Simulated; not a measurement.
Step 8 of a relaxation of a melt-quenched model of amorphous Si12B24N40. It is a model cell: composition and starting density were chosen by hand, and all elements were melted together.

```yaml
crystal:
  lattice:
    - [9.57112, -0.20491, 0.00734]
    - [-0.20491, 9.67900, 0.35169]
    - [0.00734, 0.35169, 9.89081]
  atoms:
    - { symbol: Si, position: [0.51642, 0.80430, 0.35719] }
    - { symbol: Si, position: [0.31676, 0.40910, 0.04355] }
    - { symbol: Si, position: [0.97714, 0.68124, 0.24452] }
    - { symbol: Si, position: [0.85839, 0.03588, 0.93160] }
    - { symbol: Si, position: [0.28688, 0.60152, 0.25909] }
    - { symbol: Si, position: [0.36547, 0.07578, 0.35293] }
    - { symbol: Si, position: [0.99681, 0.60871, 0.81073] }
    - { symbol: Si, position: [0.26476, 0.53122, 0.71809] }
    - { symbol: Si, position: [0.52504, 0.15018, 0.64632] }
    - { symbol: Si, position: [0.21648, 0.89660, 0.25219] }
    - { symbol: Si, position: [0.04924, 0.38845, 0.21958] }
    - { symbol: Si, position: [0.53889, 0.53922, 0.21702] }
    - { symbol: B, position: [0.31760, 0.95305, 0.99292] }
    - { symbol: B, position: [0.44347, 0.15397, 0.08450] }
    - { symbol: B, position: [0.41276, 0.74047, 0.60948] }
    - { symbol: B, position: [0.41933, 0.93260, 0.57058] }
    - { symbol: B, position: [0.37297, 0.28644, 0.86536] }
    - { symbol: B, position: [0.12628, 0.91645, 0.96624] }
    - { symbol: B, position: [0.66670, 0.39471, 0.67815] }
    - { symbol: B, position: [0.73270, 0.74886, 0.17844] }
    - { symbol: B, position: [0.76426, 0.65084, 0.77829] }
    - { symbol: B, position: [0.84587, 0.15210, 0.27142] }
    - { symbol: B, position: [0.90254, 0.71040, 0.53868] }
    - { symbol: B, position: [0.23844, 0.80577, 0.76786] }
    - { symbol: B, position: [0.56572, 0.61993, 0.72986] }
    - { symbol: B, position: [0.86605, 0.80767, 0.97945] }
    - { symbol: B, position: [0.47634, 0.06944, 0.85624] }
    - { symbol: B, position: [0.82525, 0.87857, 0.33896] }
    - { symbol: B, position: [0.78612, 0.55350, 0.04559] }
    - { symbol: B, position: [0.03398, 0.09038, 0.33235] }
    - { symbol: B, position: [0.12304, 0.38734, 0.92288] }
    - { symbol: B, position: [0.87829, 0.35470, 0.91990] }
    - { symbol: B, position: [0.18772, 0.44336, 0.46245] }
    - { symbol: B, position: [0.76704, 0.26875, 0.06812] }
    - { symbol: B, position: [0.58879, 0.26449, 0.24796] }
    - { symbol: B, position: [0.64367, 0.88060, 0.81737] }
    - { symbol: N, position: [0.14105, 0.36313, 0.06596] }
    - { symbol: N, position: [0.88706, 0.01627, 0.33668] }
    - { symbol: N, position: [0.41521, 0.18845, 0.77955] }
    - { symbol: N, position: [0.19878, 0.95435, 0.08631] }
    - { symbol: N, position: [0.90643, 0.75107, 0.40558] }
    - { symbol: N, position: [0.68432, 0.82739, 0.28814] }
    - { symbol: N, position: [0.64192, 0.74165, 0.77196] }
    - { symbol: N, position: [0.51270, 0.82720, 0.52746] }
    - { symbol: N, position: [0.44998, 0.64238, 0.32692] }
    - { symbol: N, position: [0.19180, 0.44480, 0.32382] }
    - { symbol: N, position: [0.85190, 0.20348, 0.95750] }
    - { symbol: N, position: [0.94239, 0.52207, 0.19288] }
    - { symbol: N, position: [0.89448, 0.67363, 0.67427] }
    - { symbol: N, position: [0.27003, 0.40448, 0.85644] }
    - { symbol: N, position: [0.72621, 0.20278, 0.19517] }
    - { symbol: N, position: [0.85611, 0.65511, 0.92135] }
    - { symbol: N, position: [0.77478, 0.40919, 0.00499] }
    - { symbol: N, position: [0.31185, 0.83982, 0.64339] }
    - { symbol: N, position: [0.58777, 0.39380, 0.28993] }
    - { symbol: N, position: [0.65070, 0.27644, 0.62327] }
    - { symbol: N, position: [0.67367, 0.51811, 0.73924] }
    - { symbol: N, position: [0.67635, 0.62493, 0.12119] }
    - { symbol: N, position: [0.38683, 0.91118, 0.30018] }
    - { symbol: N, position: [0.42902, 0.07991, 0.51795] }
    - { symbol: N, position: [0.42360, 0.28222, 0.00311] }
    - { symbol: N, position: [0.56013, 0.99988, 0.76356] }
    - { symbol: N, position: [0.73822, 0.90373, 0.92923] }
    - { symbol: N, position: [0.98353, 0.92125, 0.92631] }
    - { symbol: N, position: [0.18686, 0.45615, 0.59083] }
    - { symbol: N, position: [0.87892, 0.79096, 0.13675] }
    - { symbol: N, position: [0.99720, 0.42660, 0.85117] }
    - { symbol: N, position: [0.24197, 0.89042, 0.87998] }
    - { symbol: N, position: [0.16830, 0.66307, 0.78629] }
    - { symbol: N, position: [0.15763, 0.72390, 0.26366] }
    - { symbol: N, position: [0.45865, 0.17219, 0.22911] }
    - { symbol: N, position: [0.42609, 0.60551, 0.67770] }
    - { symbol: N, position: [0.37525, 0.54764, 0.11728] }
    - { symbol: N, position: [0.98232, 0.22757, 0.28517] }
    - { symbol: N, position: [0.44518, 0.03265, 0.99991] }
    - { symbol: N, position: [0.17166, 0.03772, 0.34522] }
```

Calculation: PBE, scalar-relativistic without spin-orbit coupling (plane waves to 420 eV, PAW). Sampling: the zone centre alone; Fermi-Dirac width 0.02 eV; no spin polarisation.

**Question.** What forces act on the atoms?

**Answer.** 
| atom | Fx | Fy | Fz |
|---|---|---|---|
| Si1 | 0.08 | -0.03 | -0.07 |
| Si2 | 0.02 | 0.01 | -0.08 |
| Si3 | -0.07 | 0.15 | -0.02 |
| Si4 | -0.02 | 0.06 | -0.01 |
| Si5 | 0.08 | -0.10 | 0.01 |
| Si6 | 0.00 | 0.08 | 0.05 |
| Si7 | -0.23 | 0.07 | -0.04 |
| Si8 | 0.01 | 0.06 | 0.12 |
| Si9 | -0.04 | 0.19 | 0.06 |
| Si10 | -0.04 | 0.00 | -0.05 |
| Si11 | 0.11 | -0.18 | -0.08 |
| Si12 | 0.10 | 0.04 | -0.15 |
| B13 | 0.02 | 0.04 | 0.02 |
| B14 | 0.04 | -0.10 | -0.04 |
| B15 | 0.07 | 0.00 | 0.00 |
| B16 | 0.09 | -0.01 | 0.04 |
| B17 | 0.06 | 0.04 | 0.07 |
| B18 | -0.07 | -0.02 | 0.04 |
| B19 | 0.01 | -0.03 | 0.02 |
| B20 | -0.13 | -0.10 | -0.02 |
| B21 | 0.11 | -0.08 | 0.05 |
| B22 | -0.09 | -0.01 | 0.02 |
| B23 | 0.10 | -0.08 | 0.14 |
| B24 | -0.11 | -0.02 | 0.01 |
| B25 | 0.09 | 0.01 | 0.03 |
| B26 | 0.07 | -0.11 | -0.05 |
| B27 | 0.05 | 0.00 | -0.05 |
| B28 | -0.12 | -0.04 | -0.04 |
| B29 | 0.27 | -0.02 | 0.21 |
| B30 | -0.09 | -0.03 | -0.01 |
| B31 | -0.08 | 0.07 | 0.09 |
| B32 | -0.12 | 0.02 | 0.00 |
| B33 | -0.07 | -0.02 | 0.01 |
| B34 | -0.03 | 0.06 | -0.04 |
| B35 | 0.03 | -0.01 | 0.13 |
| B36 | -0.05 | -0.05 | 0.04 |
| N37 | 0.03 | 0.01 | 0.06 |
| N38 | 0.13 | 0.13 | 0.01 |
| N39 | 0.05 | -0.08 | -0.04 |
| N40 | 0.06 | -0.01 | 0.09 |
| N41 | 0.02 | 0.04 | -0.12 |
| N42 | -0.04 | 0.12 | 0.09 |
| N43 | 0.06 | 0.04 | 0.02 |
| N44 | -0.05 | -0.01 | 0.02 |
| N45 | -0.13 | 0.08 | 0.00 |
| N46 | -0.09 | 0.05 | -0.06 |
| N47 | 0.03 | -0.02 | -0.05 |
| N48 | -0.10 | 0.13 | -0.10 |
| N49 | -0.06 | -0.02 | -0.15 |
| N50 | 0.15 | 0.02 | 0.09 |
| N51 | -0.04 | -0.09 | 0.08 |
| N52 | 0.09 | 0.01 | -0.04 |
| N53 | -0.06 | -0.02 | -0.01 |
| N54 | 0.00 | 0.00 | -0.04 |
| N55 | -0.05 | -0.08 | -0.08 |
| N56 | -0.10 | -0.03 | -0.02 |
| N57 | -0.02 | -0.06 | -0.04 |
| N58 | -0.06 | 0.10 | 0.14 |
| N59 | -0.05 | -0.05 | -0.02 |
| N60 | -0.04 | -0.03 | -0.07 |
| N61 | -0.09 | -0.03 | 0.07 |
| N62 | 0.04 | -0.02 | -0.01 |
| N63 | -0.02 | -0.03 | -0.02 |
| N64 | -0.02 | -0.01 | -0.02 |
| N65 | -0.02 | -0.01 | -0.13 |
| N66 | 0.07 | -0.01 | 0.06 |
| N67 | 0.06 | -0.01 | -0.01 |
| N68 | 0.04 | 0.01 | 0.03 |
| N69 | 0.02 | 0.00 | -0.07 |
| N70 | 0.03 | -0.09 | -0.03 |
| N71 | -0.01 | -0.01 | 0.01 |
| N72 | 0.01 | -0.02 | -0.03 |
| N73 | -0.05 | -0.05 | 0.01 |
| N74 | 0.06 | 0.10 | 0.03 |
| N75 | -0.04 | 0.08 | -0.03 |
| N76 | 0.12 | 0.01 | -0.01 |
(forces in eV/Å)
